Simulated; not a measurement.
Base system: PtS (space group P4_2/mmc, No. 131).

```xyz
4
Lattice="3.4751 0.0000 0.0000 0.0000 3.4751 0.0000 0.0000 0.0000 6.0673" Properties=species:S:1:pos:R:3 pbc="T T T"
Pt     0.0000     1.7376     0.0000
Pt     1.7376     0.0000     3.0336
S      0.0000     0.0000     1.5168
S      0.0000     0.0000     4.5505
```

Cartesian axes are those of the cell as printed.

Calculations: unnamed code, PBEsol, PAW, cutoff 420 eV, scalar-relativistic without spin-orbit coupling.

Perturbation: uniaxial strain ε_xx = +1.20 %, all other strain components held at zero, atoms relaxed at fixed cell.

Task: Predict the stress tensor and what it implies for the stiffness.

Result: Stress of the strained cell less that of the base (GPa, compression positive):
```
  -2.46    0.00    0.00
   0.00   -0.76    0.00
   0.00    0.00   -1.59
```

Then −Δσ_ii/ε with ε = 0.0120 gives relaxed-ion elastic constants: C11 ≈ 205 GPa, C12 ≈ 63 GPa and C13 ≈ 133 GPa.

Stability against distortions was not tested.
